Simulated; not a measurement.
Step 2 of the relaxation of Se on the Si site in silicon, charge +2: positions (Å) and forces (eV/Å). All values below come from PBE, PAW (plane waves to 420 eV). Γ-point k-points, no spin polarisation. The relaxation began from host sites, with small random moves.

```
216
Lattice="16.4096 0.0000 0.0000 0.0000 16.4096 0.0000 0.0000 0.0000 16.4096" Properties=species:S:1:pos:R:3:forces:R:3 pbc="T T T"
Se    -0.0044    -0.0052     0.0256   -0.0176    0.0519   -0.1695
Si    -0.0575     2.7605     2.7516    0.1706   -0.2077   -0.0903
Si     1.4502     1.4339     1.4442    0.0260    0.3269    0.2158
Si     1.3721     4.0908     4.0912    0.0343    0.1183    0.1122
Si     2.7622    -0.0277     2.7650   -0.0475   -0.0982   -0.0926
Si     2.7523     2.7547    -0.0461    0.0145   -0.0744    0.1206
Si     4.1047     1.3942     4.1011    0.0572   -0.0373    0.0879
Si     4.0967     4.1069     1.3891    0.0123   -0.0093   -0.0686
Si    -0.0048    -0.0060     5.4940    0.0432    0.0384   -0.0256
Si    -0.0035     2.7405     8.2025    0.0479   -0.0255    0.0184
Si     1.3687     1.3677     6.8443   -0.0402    0.0227   -0.0002
Si     1.3663     4.1036     9.5710    0.0005   -0.0111    0.0159
Si     2.7345     0.0009     8.2016    0.0106   -0.0136    0.0481
Si     2.7295     2.7363     5.4787    0.0129    0.0192   -0.0376
Si     4.1021     1.3692     9.5659    0.0128   -0.0311    0.0000
Si     4.1013     4.1083     6.8414   -0.0124   -0.0021   -0.0140
Si    -0.0010     0.0033    10.9197   -0.0153   -0.0287    0.0502
Si     0.0447     2.7646    13.6404   -0.1301   -0.0977    0.1662
Si     1.3684     1.3671    12.2830    0.0747   -0.0326   -0.0128
Si     1.3734     4.1344    15.0351   -0.0322    0.0039   -0.0033
Si     2.7540     0.0404    13.6732   -0.0532   -0.1231   -0.0865
Si     2.7472     2.7401    10.9307   -0.0470    0.0356   -0.0016
Si     4.1431     1.3731    15.0341   -0.0545    0.0416    0.0554
Si     4.1123     4.1122    12.2940   -0.0372   -0.0323    0.0274
Si    -0.0030     5.4923    -0.0068    0.0301   -0.0273    0.0326
Si    -0.0027     8.2021     2.7385    0.0048    0.0217    0.0059
Si     1.3684     6.8443     1.3706    0.0042    0.0011   -0.0120
Si     1.3637     9.5722     4.1048    0.0170    0.0084   -0.0150
Si     2.7308     5.4829     2.7439   -0.0231   -0.0707   -0.0447
Si     2.7396     8.2050     0.0022   -0.0334   -0.0279   -0.0271
Si     4.1018     6.8427     4.1079    0.0330    0.0102    0.0199
Si     4.1021     9.5695     1.3652    0.0302    0.0330    0.0391
Si    -0.0044     5.4613     5.4615    0.0102    0.0168    0.0147
Si    -0.0003     8.2053     8.2015    0.0074   -0.0086    0.0296
Si     1.3675     6.8325     6.8297    0.0023    0.0187    0.0285
Si     1.3697     9.5757     9.5781   -0.0295   -0.0456   -0.0187
Si     2.7342     5.4720     8.2080   -0.0152    0.0268   -0.0295
Si     2.7357     8.2099     5.4705   -0.0440   -0.0432    0.0184
Si     4.1055     6.8393     9.5705   -0.0072   -0.0062   -0.0184
Si     4.1039     9.5666     6.8401   -0.0062    0.0525   -0.0034
Si     0.0019     5.4688    10.9421   -0.0041   -0.0021   -0.0105
Si     0.0004     8.2063    13.6686    0.0066   -0.0367    0.0252
Si     1.3684     6.8368    12.3076    0.0027    0.0135   -0.0300
Si     1.3677     9.5613    15.0414    0.0321    0.0133    0.0003
Si     2.7542     5.4835    13.6632   -0.0399   -0.0157    0.0032
Si     2.7374     8.2005    10.9382   -0.0261    0.0358    0.0044
Si     4.1082     6.8439    15.0415   -0.0147    0.0002    0.0112
Si     4.1044     9.5689    12.3038   -0.0097   -0.0011   -0.0362
Si     0.0005    10.9178     0.0023   -0.0121    0.0381    0.0092
Si     0.0568    13.6549     2.7628   -0.2166   -0.0063   -0.0566
Si     1.3745    12.2754     1.3729   -0.0261    0.0211   -0.0411
Si     1.3748    15.0383     4.1406    0.0452    0.0698   -0.0375
Si     2.7491    10.9329     2.7473   -0.0195   -0.0661    0.0070
Si     2.7410    13.6615     0.0346    0.1616   -0.0636    0.0110
Si     4.1120    12.2992     4.1133   -0.0021    0.0050   -0.0414
Si     4.1347    15.0429     1.3665   -0.1225   -0.0115    0.0252
Si     0.0025    10.9461     5.4689   -0.0231   -0.0127    0.0016
Si    -0.0023    13.6712     8.2063   -0.0103   -0.0007    0.0090
Si     1.3669    12.3047     6.8445    0.0118   -0.0252   -0.0053
Si     1.3675    15.0394     9.5651    0.0153    0.0048   -0.0121
Si     2.7369    10.9350     8.2082   -0.0024    0.0038   -0.0162
Si     2.7488    13.6575     5.4832   -0.0340    0.0398    0.0318
Si     4.1103    12.3016     9.5670   -0.0263   -0.0081   -0.0008
Si     4.1000    15.0426     6.8403    0.0544   -0.0231   -0.0135
Si    -0.0066    10.9440    10.9449    0.0279   -0.0022   -0.0246
Si    -0.0221    13.6657    13.6562   -0.1213   -0.1031    0.0872
Si     1.3848    12.3045    12.3092   -0.0014    0.0021   -0.0777
Si     1.4353    14.9679    14.9841    0.1827   -0.0258   -0.2225
Si     2.7331    10.9272    13.6733    0.0098    0.0178    0.0137
Si     2.7367    13.6710    10.9248   -0.0253   -0.0154    0.0499
Si     4.1045    12.3087    15.0138   -0.0353    0.0136    0.1333
Si     4.1005    15.0227    12.3017   -0.0270    0.0906    0.0495
Si     5.4917    -0.0038    -0.0056   -0.0087    0.0547    0.0280
Si     5.4830     2.7390     2.7333   -0.0522    0.0213   -0.0073
Si     6.8445     1.3704     1.3687    0.0080   -0.0182   -0.0248
Si     6.8361     4.1093     4.1096    0.0301   -0.0017   -0.0105
Si     8.2058    -0.0001     2.7345   -0.0232   -0.0089   -0.0047
Si     8.2038     2.7390    -0.0013   -0.0182    0.0049    0.0140
Si     9.5662     1.3665     4.1006    0.0336    0.0186    0.0602
Si     9.5657     4.1034     1.3707    0.0018    0.0405   -0.0118
Si     5.4622    -0.0088     5.4578    0.0116    0.0499    0.0368
Si     5.4670     2.7358     8.2008    0.0490    0.0051   -0.0028
Si     6.8286     1.3670     6.8281    0.0225   -0.0245    0.0347
Si     6.8405     4.1037     9.5683   -0.0444   -0.0371   -0.0086
Si     8.2016    -0.0003     8.2020   -0.0247   -0.0056   -0.0114
Si     8.2024     2.7371     5.4718   -0.0097   -0.0168   -0.0081
Si     9.5699     1.3678     9.5733   -0.0060    0.0198   -0.0242
Si     9.5652     4.1073     6.8405    0.0090   -0.0275    0.0037
Si     5.4611     0.0041    10.9407    0.0274   -0.0066   -0.0077
Si     5.4847     2.7516    13.6558    0.0014   -0.0432    0.0153
Si     6.8410     1.3671    12.3008   -0.0265    0.0116   -0.0257
Si     6.8395     4.1047    15.0399   -0.0050    0.0324    0.0221
Si     8.2043     0.0023    13.6668   -0.0010   -0.0185    0.0094
Si     8.2043     2.7387    10.9368    0.0100   -0.0405   -0.0202
Si     9.5597     1.3706    15.0390    0.0246    0.0039   -0.0203
Si     9.5683     4.1060    12.3013   -0.0068    0.0178    0.0293
Si     5.4596     5.4640    -0.0051    0.0561    0.0154    0.0367
Si     5.4679     8.2054     2.7367   -0.0062   -0.0120   -0.0255
Si     6.8280     6.8370     1.3680    0.0321   -0.0336   -0.0087
Si     6.8363     9.5685     4.1026    0.0249   -0.0088    0.0068
Si     8.2011     5.4741     2.7389   -0.0430   -0.0086   -0.0486
Si     8.2018     8.2017    -0.0016    0.0274    0.0198    0.0078
Si     9.5656     6.8364     4.1045    0.0252    0.0343   -0.0036
Si     9.5730     9.5754     1.3697   -0.0210   -0.0238   -0.0398
Si     5.4700     5.4759     5.4762   -0.0355   -0.0230   -0.0302
Si     5.4725     8.2049     8.2033   -0.0145   -0.0197    0.0129
Si     6.8387     6.8389     6.8394    0.0171    0.0117    0.0091
Si     6.8401     9.5699     9.5663   -0.0034   -0.0003    0.0365
Si     8.2026     5.4732     8.2095    0.0174    0.0102   -0.0356
Si     8.2054     8.2053     5.4719   -0.0283   -0.0090   -0.0187
Si     9.5713     6.8401     9.5727   -0.0009   -0.0101   -0.0158
Si     9.5718     9.5710     6.8351    0.0101   -0.0059    0.0293
Si     5.4782     5.4751    10.9307   -0.0002    0.0206    0.0012
Si     5.4693     8.2090    13.6719    0.0513    0.0053    0.0222
Si     6.8366     6.8430    12.3040    0.0141   -0.0163    0.0151
Si     6.8344     9.5779    15.0404    0.0005   -0.0257    0.0038
Si     8.2025     5.4735    13.6724    0.0101   -0.0056   -0.0170
Si     8.2064     8.2047    10.9367   -0.0397    0.0090   -0.0002
Si     9.5750     6.8281    15.0409    0.0121    0.0432    0.0288
Si     9.5681     9.5693    12.3037    0.0441    0.0136    0.0130
Si     5.4632    10.9462     0.0034   -0.0023   -0.0251   -0.0635
Si     5.4763    13.6606     2.7412    0.0320    0.0175   -0.0109
Si     6.8386    12.3029     1.3635   -0.0068   -0.0027    0.0413
Si     6.8386    15.0402     4.0960    0.0046   -0.0159    0.0330
Si     8.2014    10.9364     2.7370    0.0246    0.0129   -0.0261
Si     8.1997    13.6702    -0.0032    0.0171    0.0078   -0.0073
Si     9.5693    12.3044     4.1041   -0.0077   -0.0346    0.0054
Si     9.5614    15.0365     1.3664   -0.0130   -0.0154    0.0188
Si     5.4781    10.9311     5.4758   -0.0347   -0.0051    0.0107
Si     5.4709    13.6696     8.2015    0.0129    0.0422   -0.0103
Si     6.8404    12.3024     6.8365    0.0035    0.0339    0.0030
Si     6.8288    15.0394     9.5735    0.0418    0.0068   -0.0230
Si     8.2051    10.9359     8.2014    0.0070    0.0124   -0.0003
Si     8.2038    13.6718     5.4676    0.0022    0.0393    0.0160
Si     9.5689    12.3049     9.5659    0.0237    0.0061    0.0054
Si     9.5749    15.0432     6.8295   -0.0204   -0.0115    0.0293
Si     5.4730    10.9354    10.9359   -0.0025   -0.0066    0.0113
Si     5.4825    13.6754    13.6662   -0.0299   -0.0116   -0.0120
Si     6.8431    12.3001    12.3001   -0.0122    0.0126   -0.0004
Si     6.8456    15.0403    15.0325    0.0128   -0.0167    0.0070
Si     8.2052    10.9374    13.6706   -0.0020   -0.0080    0.0379
Si     8.2029    13.6705    10.9334   -0.0215    0.0243   -0.0189
Si     9.5679    12.3059    15.0417    0.0067   -0.0052   -0.0364
Si     9.5641    15.0410    12.3001    0.0138    0.0246   -0.0258
Si    10.9124    -0.0024    -0.0021    0.0663    0.0088    0.0070
Si    10.9271     2.7506     2.7484   -0.0343   -0.0413   -0.0087
Si    12.2685     1.3698     1.3745    0.0503   -0.0168   -0.0766
Si    12.2949     4.1100     4.1132    0.0330   -0.0019   -0.0006
Si    13.6527     0.0488     2.7585    0.1387   -0.0943   -0.0669
Si    13.6549     2.7388     0.0299    0.0354    0.0819    0.1207
Si    15.0343     1.3769     4.1521    0.0100   -0.0408   -0.1669
Si    15.0331     4.1405     1.3673   -0.0600   -0.0936   -0.0928
Si    10.9463     0.0044     5.4638   -0.0328    0.0038    0.0001
Si    10.9332     2.7378     8.2046   -0.0401   -0.0001    0.0343
Si    12.2988     1.3704     6.8468    0.0113   -0.0337   -0.0361
Si    12.2998     4.1049     9.5695    0.0145    0.0140   -0.0097
Si    13.6676     0.0008     8.2085   -0.0010    0.0026   -0.0033
Si    13.6571     2.7492     5.4892   -0.0155    0.0077    0.0210
Si    15.0392     1.3719     9.5631   -0.0180    0.0104    0.0118
Si    15.0410     4.1047     6.8417   -0.0215    0.0588   -0.0121
Si    10.9382    -0.0018    10.9403    0.0111   -0.0084   -0.0001
Si    10.9288     2.7344    13.6735    0.0279    0.0019   -0.0051
Si    12.3052     1.3825    12.3046    0.0054   -0.0975    0.0470
Si    12.3119     4.0929    15.0288   -0.0880    0.0788   -0.0037
Si    13.6543    -0.0575    13.6628   -0.0052    0.2024   -0.0379
Si    13.6713     2.7354    10.9316    0.0209    0.0090    0.0064
Si    14.9573     1.4501    14.9540   -0.0174    0.0697   -0.1794
Si    15.0235     4.1075    12.3050    0.0010    0.0346   -0.0494
Si    10.9463     5.4603     0.0076   -0.0195    0.0216   -0.0386
Si    10.9329     8.2031     2.7374   -0.0069    0.0287    0.0063
Si    12.3021     6.8430     1.3707   -0.0100   -0.0288   -0.0198
Si    12.3000     9.5676     4.1082    0.0090   -0.0020   -0.0357
Si    13.6571     5.4804     2.7484    0.0079    0.0211   -0.0141
Si    13.6694     8.2070     0.0031   -0.0304    0.0027   -0.0142
Si    15.0384     6.8387     4.1041    0.0052   -0.0006    0.0342
Si    15.0371     9.5638     1.3720    0.0266   -0.0033    0.0030
Si    10.9293     5.4777     5.4781    0.0291    0.0055    0.0084
Si    10.9372     8.2046     8.2058   -0.0136    0.0066   -0.0230
Si    12.3062     6.8423     6.8415   -0.0190   -0.0190   -0.0294
Si    12.3042     9.5680     9.5688    0.0273    0.0057    0.0247
Si    13.6704     5.4731     8.2049    0.0204   -0.0260    0.0190
Si    13.6719     8.2078     5.4727    0.0299   -0.0114    0.0061
Si    15.0382     6.8341     9.5735    0.0365    0.0310   -0.0291
Si    15.0414     9.5776     6.8346   -0.0080   -0.0186    0.0225
Si    10.9363     5.4735    10.9369    0.0038   -0.0370    0.0100
Si    10.9368     8.2047    13.6745   -0.0299   -0.0393   -0.0106
Si    12.3008     6.8352    12.3055    0.0371    0.0437    0.0121
Si    12.3038     9.5691    15.0391   -0.0077    0.0035    0.0390
Si    13.6747     5.4780    13.6809   -0.0275   -0.0208   -0.0354
Si    13.6735     8.2017    10.9372   -0.0291   -0.0205    0.0044
Si    15.0355     6.8522    15.0392    0.0245   -0.0121   -0.0056
Si    15.0447     9.5634    12.3017   -0.0427    0.0455   -0.0082
Si    10.9424    10.9446    -0.0054    0.0052   -0.0182    0.0349
Si    10.9289    13.6733     2.7346    0.0749    0.0220   -0.0238
Si    12.3132    12.3072     1.3811   -0.1495   -0.0900    0.0475
Si    12.3124    15.0331     4.0955   -0.0919   -0.0436    0.0763
Si    13.6722    10.9277     2.7358    0.0041    0.0380    0.0309
Si    13.6503    13.6417    -0.0368    0.1322    0.1826   -0.0187
Si    15.0221    12.3073     4.1065    0.1082   -0.0189   -0.0365
Si    14.9719    14.9601     1.4510   -0.2474   -0.1602    0.1961
Si    10.9387    10.9378     5.4718   -0.0244    0.0198   -0.0258
Si    10.9374    13.6742     8.2023   -0.0208    0.0135   -0.0142
Si    12.3016    12.3047     6.8370    0.0333    0.0020    0.0326
Si    12.3035    15.0404     9.5717   -0.0055   -0.0067    0.0203
Si    13.6712    10.9375     8.2064   -0.0003    0.0001   -0.0472
Si    13.6742    13.6759     5.4768   -0.0370    0.0264   -0.0028
Si    15.0374    12.3050     9.5701    0.0258   -0.0106    0.0119
Si    15.0354    15.0401     6.8493   -0.0181   -0.0298    0.0051
Si    10.9348    10.9335    10.9306   -0.0421   -0.0197    0.0016
Si    10.9243    13.6637    13.6535   -0.0263   -0.0524    0.0457
Si    12.2978    12.2940    12.2988    0.0317    0.0338    0.0288
Si    12.2656    15.0298    15.0364    0.0811   -0.0024    0.1018
Si    13.6647    10.9240    13.6609    0.0113   -0.0107   -0.0087
Si    13.6631    13.6603    10.9355    0.0079    0.0388   -0.0291
Si    15.0403    12.2703    15.0354    0.0677    0.1152   -0.0209
Si    15.0435    15.0370    12.2823    0.0114    0.0024   -0.0405
```

The cell's energy here lies 0.069 eV above the relaxed end, reached after 4 steps.
